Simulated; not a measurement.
Start of a relaxation of TiAl (1 0 1) on corundum (0 0 1) (film strained to the substrate, started from cuts of the bulks and a machine-learned relaxation), prepared with a machine-learned potential:

```yaml
crystal:
  lattice:
    - [8.32900, 0.00000, -0.03793]
    - [0.00000, 4.80875, -0.00514]
    - [0.92770, -0.62783, 24.04633]
  atoms:
    - { symbol: Al, position: [0.47518, 0.51030, 0.13035] }
    - { symbol: Al, position: [0.97464, 0.01108, 0.13044] }
    - { symbol: Al, position: [0.31410, 0.00004, 0.06036] }
    - { symbol: Al, position: [0.81566, 0.50235, 0.05904] }
    - { symbol: Al, position: [0.64299, 0.00866, 0.11816] }
    - { symbol: Al, position: [0.14244, 0.50956, 0.11894] }
    - { symbol: Al, position: [0.30161, 0.02163, 0.20709] }
    - { symbol: Al, position: [0.80130, 0.52204, 0.20692] }
    - { symbol: O, position: [0.13591, 0.16965, 0.08361] }
    - { symbol: O, position: [0.63686, 0.66827, 0.08324] }
    - { symbol: O, position: [0.48342, 0.18553, 0.08313] }
    - { symbol: O, position: [0.98314, 0.68586, 0.08378] }
    - { symbol: O, position: [0.48467, 0.85999, 0.17302] }
    - { symbol: O, position: [0.98487, 0.35995, 0.17345] }
    - { symbol: O, position: [0.79276, 0.86650, 0.17318] }
    - { symbol: O, position: [0.29294, 0.36550, 0.17329] }
    - { symbol: O, position: [0.63591, 0.32464, 0.17318] }
    - { symbol: O, position: [0.13628, 0.82527, 0.17333] }
    - { symbol: O, position: [0.81841, 0.15818, 0.08295] }
    - { symbol: O, position: [0.31817, 0.65525, 0.08321] }
    - { symbol: Al, position: [0.29106, 0.03798, 0.31896] }
    - { symbol: Al, position: [0.79121, 0.53738, 0.31879] }
    - { symbol: Al, position: [0.63313, 0.02534, 0.22777] }
    - { symbol: Al, position: [0.13286, 0.52486, 0.22811] }
    - { symbol: Al, position: [0.45989, 0.53495, 0.29815] }
    - { symbol: Al, position: [0.95967, 0.03449, 0.29820] }
    - { symbol: Al, position: [0.61790, 0.04688, 0.38869] }
    - { symbol: Al, position: [0.11735, 0.54824, 0.38930] }
    - { symbol: O, position: [0.44925, 0.18195, 0.26405] }
    - { symbol: O, position: [0.94948, 0.68194, 0.26405] }
    - { symbol: O, position: [0.29563, 0.72425, 0.26405] }
    - { symbol: O, position: [0.79570, 0.22429, 0.26407] }
    - { symbol: O, position: [0.30131, 0.39020, 0.35489] }
    - { symbol: O, position: [0.80213, 0.88891, 0.35445] }
    - { symbol: O, position: [0.60687, 0.38984, 0.35428] }
    - { symbol: O, position: [0.10737, 0.89014, 0.35463] }
    - { symbol: O, position: [0.45381, 0.84772, 0.35447] }
    - { symbol: O, position: [0.95437, 0.34872, 0.35480] }
    - { symbol: O, position: [0.14384, 0.18388, 0.26421] }
    - { symbol: O, position: [0.64376, 0.68402, 0.26389] }
    - { symbol: Al, position: [0.60726, 0.06008, 0.49814] }
    - { symbol: Al, position: [0.10632, 0.56051, 0.49908] }
    - { symbol: Al, position: [0.44864, 0.54995, 0.41022] }
    - { symbol: Al, position: [0.94917, 0.05032, 0.41007] }
    - { symbol: Al, position: [0.27715, 0.06224, 0.48643] }
    - { symbol: Al, position: [0.77407, 0.55814, 0.48592] }
    - { symbol: Al, position: [0.43557, 0.56688, 0.55897] }
    - { symbol: Al, position: [0.92700, 0.07400, 0.55951] }
    - { symbol: O, position: [0.76499, 0.20937, 0.44435] }
    - { symbol: O, position: [0.26408, 0.71347, 0.44613] }
    - { symbol: O, position: [0.61327, 0.74628, 0.44458] }
    - { symbol: O, position: [0.11357, 0.24413, 0.44568] }
    - { symbol: O, position: [0.11332, 0.89542, 0.54215] }
    - { symbol: O, position: [0.61272, 0.40029, 0.53321] }
    - { symbol: O, position: [0.43160, 0.91418, 0.53537] }
    - { symbol: O, position: [0.92960, 0.41016, 0.53248] }
    - { symbol: O, position: [0.26802, 0.38363, 0.53278] }
    - { symbol: O, position: [0.76472, 0.88060, 0.53398] }
    - { symbol: O, position: [0.45781, 0.20490, 0.44453] }
    - { symbol: O, position: [0.95969, 0.70961, 0.44586] }
    - { symbol: Ti, position: [0.45881, 0.89998, 0.65494] }
    - { symbol: Ti, position: [0.79387, 0.89679, 0.65901] }
    - { symbol: Ti, position: [0.13027, 0.89129, 0.63961] }
    - { symbol: Al, position: [0.29270, 0.39704, 0.65454] }
    - { symbol: Al, position: [0.62854, 0.39879, 0.65418] }
    - { symbol: Al, position: [0.96034, 0.40152, 0.65442] }
    - { symbol: Ti, position: [0.45282, 0.59297, 0.75091] }
    - { symbol: Ti, position: [0.78510, 0.58646, 0.75264] }
    - { symbol: Ti, position: [0.11885, 0.61317, 0.74659] }
    - { symbol: Al, position: [0.28315, 0.10103, 0.75025] }
    - { symbol: Al, position: [0.61830, 0.09336, 0.75370] }
    - { symbol: Al, position: [0.95520, 0.09952, 0.75127] }
    - { symbol: Ti, position: [0.44511, 0.29168, 0.85122] }
    - { symbol: Ti, position: [0.77868, 0.28563, 0.85344] }
    - { symbol: Ti, position: [0.11163, 0.29848, 0.84939] }
    - { symbol: Al, position: [0.27805, 0.79033, 0.84716] }
    - { symbol: Al, position: [0.61314, 0.78342, 0.84985] }
    - { symbol: Al, position: [0.94561, 0.78803, 0.84845] }
    - { symbol: Ti, position: [0.44033, 0.98610, 0.94314] }
    - { symbol: Ti, position: [0.77321, 0.98285, 0.94700] }
    - { symbol: Ti, position: [0.10698, 0.98869, 0.94263] }
    - { symbol: Al, position: [0.27098, 0.48612, 0.94938] }
    - { symbol: Al, position: [0.60343, 0.48280, 0.95128] }
    - { symbol: Al, position: [0.94024, 0.48347, 0.95066] }
```

The numbers are results of PBE (plane waves to 420 eV, PAW), not measurements. Scalar-relativistic, without spin–orbit coupling; the runs are not spin-polarised. Its k-point mesh 3×6×1, Fermi–Dirac width 0.05 eV.

Held fixed: cell quantities a, b, gamma; free forces relaxed under 0.04 eV/Å.

Q: What does it relax into, and how much energy is released?

A: The energy falls by 2.753 eV, and the end has space group P1.

```yaml
crystal:
  lattice:
    - [8.32726, -0.00133, -0.17458]
    - [-0.00106, 4.80795, -0.08810]
    - [0.53038, -1.04341, 23.45510]
  atoms:
    - { symbol: Al, position: [0.45635, 0.46800, 0.12350] }
    - { symbol: Al, position: [0.96293, 0.96126, 0.12719] }
    - { symbol: Al, position: [0.28468, 0.95550, 0.05179] }
    - { symbol: Al, position: [0.78867, 0.46677, 0.05300] }
    - { symbol: Al, position: [0.62071, 0.96627, 0.11127] }
    - { symbol: Al, position: [0.12162, 0.46001, 0.11269] }
    - { symbol: Al, position: [0.29265, 0.99314, 0.20342] }
    - { symbol: Al, position: [0.79058, 0.49376, 0.20256] }
    - { symbol: O, position: [0.10517, 0.11715, 0.07492] }
    - { symbol: O, position: [0.61079, 0.62059, 0.07700] }
    - { symbol: O, position: [0.45965, 0.13270, 0.07386] }
    - { symbol: O, position: [0.95849, 0.63746, 0.07935] }
    - { symbol: O, position: [0.46874, 0.82531, 0.16673] }
    - { symbol: O, position: [0.96794, 0.31921, 0.16680] }
    - { symbol: O, position: [0.77951, 0.83605, 0.16613] }
    - { symbol: O, position: [0.27889, 0.32797, 0.16631] }
    - { symbol: O, position: [0.62564, 0.28928, 0.16488] }
    - { symbol: O, position: [0.12629, 0.78736, 0.16770] }
    - { symbol: O, position: [0.78328, 0.09667, 0.06082] }
    - { symbol: O, position: [0.29003, 0.59753, 0.07077] }
    - { symbol: Al, position: [0.29153, 0.02859, 0.31788] }
    - { symbol: Al, position: [0.79112, 0.52871, 0.31717] }
    - { symbol: Al, position: [0.62456, 0.00027, 0.22367] }
    - { symbol: Al, position: [0.12603, 0.50005, 0.22474] }
    - { symbol: Al, position: [0.45863, 0.52249, 0.29612] }
    - { symbol: Al, position: [0.95735, 0.02181, 0.29554] }
    - { symbol: Al, position: [0.62478, 0.05091, 0.38926] }
    - { symbol: Al, position: [0.12438, 0.55126, 0.38906] }
    - { symbol: O, position: [0.44505, 0.16444, 0.26012] }
    - { symbol: O, position: [0.94435, 0.66334, 0.25966] }
    - { symbol: O, position: [0.29147, 0.70520, 0.26079] }
    - { symbol: O, position: [0.79018, 0.20562, 0.26015] }
    - { symbol: O, position: [0.30463, 0.38768, 0.35359] }
    - { symbol: O, position: [0.80470, 0.88727, 0.35280] }
    - { symbol: O, position: [0.61127, 0.38714, 0.35341] }
    - { symbol: O, position: [0.11007, 0.88577, 0.35309] }
    - { symbol: O, position: [0.45873, 0.84466, 0.35345] }
    - { symbol: O, position: [0.95793, 0.34743, 0.35345] }
    - { symbol: O, position: [0.13884, 0.16493, 0.26039] }
    - { symbol: O, position: [0.63866, 0.66421, 0.25950] }
    - { symbol: Al, position: [0.62080, 0.08299, 0.50193] }
    - { symbol: Al, position: [0.12515, 0.58778, 0.50076] }
    - { symbol: Al, position: [0.45751, 0.55731, 0.41090] }
    - { symbol: Al, position: [0.95819, 0.05751, 0.40977] }
    - { symbol: Al, position: [0.29413, 0.08482, 0.48918] }
    - { symbol: Al, position: [0.78796, 0.57323, 0.48751] }
    - { symbol: Al, position: [0.45583, 0.59630, 0.56174] }
    - { symbol: Al, position: [0.95713, 0.12489, 0.55778] }
    - { symbol: O, position: [0.77931, 0.21715, 0.44709] }
    - { symbol: O, position: [0.27590, 0.72938, 0.44714] }
    - { symbol: O, position: [0.62724, 0.76019, 0.44726] }
    - { symbol: O, position: [0.12454, 0.25679, 0.44688] }
    - { symbol: O, position: [0.13327, 0.92201, 0.54739] }
    - { symbol: O, position: [0.63188, 0.43013, 0.53557] }
    - { symbol: O, position: [0.45026, 0.94109, 0.53931] }
    - { symbol: O, position: [0.94926, 0.45725, 0.53549] }
    - { symbol: O, position: [0.28459, 0.41029, 0.53651] }
    - { symbol: O, position: [0.77821, 0.92383, 0.54832] }
    - { symbol: O, position: [0.46928, 0.21776, 0.44561] }
    - { symbol: O, position: [0.96799, 0.73028, 0.44815] }
    - { symbol: Ti, position: [0.45377, 0.91958, 0.66352] }
    - { symbol: Ti, position: [0.77602, 0.90429, 0.63842] }
    - { symbol: Ti, position: [0.12856, 0.91358, 0.64295] }
    - { symbol: Al, position: [0.28910, 0.42144, 0.65714] }
    - { symbol: Al, position: [0.61905, 0.41797, 0.65859] }
    - { symbol: Al, position: [0.95153, 0.41293, 0.65945] }
    - { symbol: Ti, position: [0.45377, 0.61357, 0.76030] }
    - { symbol: Ti, position: [0.78675, 0.63226, 0.75646] }
    - { symbol: Ti, position: [0.12018, 0.62252, 0.75438] }
    - { symbol: Al, position: [0.28389, 0.11963, 0.75587] }
    - { symbol: Al, position: [0.62303, 0.12147, 0.75545] }
    - { symbol: Al, position: [0.95352, 0.12159, 0.75129] }
    - { symbol: Ti, position: [0.45310, 0.32367, 0.85831] }
    - { symbol: Ti, position: [0.78704, 0.30125, 0.85207] }
    - { symbol: Ti, position: [0.11982, 0.32176, 0.85368] }
    - { symbol: Al, position: [0.28521, 0.81997, 0.85596] }
    - { symbol: Al, position: [0.62519, 0.81538, 0.85840] }
    - { symbol: Al, position: [0.95128, 0.81565, 0.85657] }
    - { symbol: Ti, position: [0.45294, 0.01608, 0.95235] }
    - { symbol: Ti, position: [0.78803, 0.02334, 0.97269] }
    - { symbol: Ti, position: [0.12120, 0.01739, 0.95103] }
    - { symbol: Al, position: [0.28773, 0.51138, 0.97812] }
    - { symbol: Al, position: [0.62217, 0.51990, 0.95265] }
    - { symbol: Al, position: [0.95363, 0.51858, 0.95120] }
```
